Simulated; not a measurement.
## Response to strain in MoSe2

The reference is MoSe2 in the 2H-MoS2 type structure (space group P6_3/mmc, No. 194; a = 3.228 Å, c = 12.347 Å; layered, stacked along the Cartesian z axis). Axes: x lies along a and z along c of the hexagonal cell.

Strains are applied to the cell and any free atomic positions relax; under biaxial strain the out-of-plane vector relaxes too.

Computed with PBEsol-D3(BJ), PAW, 420 eV (no spin-orbit coupling).

Notes on the quantities. electron mass: principal values; pressure: mean of the normal stresses, compression positive.

```json
[
 {"variant": "base", "electron mass": "0.39, 0.41, 0.58 mₑ (off the special points)", "pressure": "0.00 GPa", "band gap": "0.54 eV", "volume per atom": "18.57 Å³"},
 {"variant": "biaxial strain −2.23 %, plane normal [001]", "electron mass": "0.33, 0.36, 0.49 mₑ (off the special points)", "pressure": "3.97 GPa", "band gap": "0.60 eV", "volume per atom": "17.92 Å³"},
 {"variant": "biaxial strain −1.00 %, plane normal [001]", "electron mass": "0.36, 0.39, 0.54 mₑ (off the special points)", "pressure": "1.69 GPa", "band gap": "0.56 eV", "volume per atom": "18.28 Å³"},
 {"variant": "biaxial strain +2.14 %, plane normal [001]", "electron mass": "0.45, 0.48, 0.68 mₑ (off the special points)", "pressure": "-3.23 GPa", "band gap": "0.51 eV", "volume per atom": "19.20 Å³"}
]
```

Masses are band curvatures over ±0.01 Å⁻¹ around the edge. Stability against distortions was not tested.
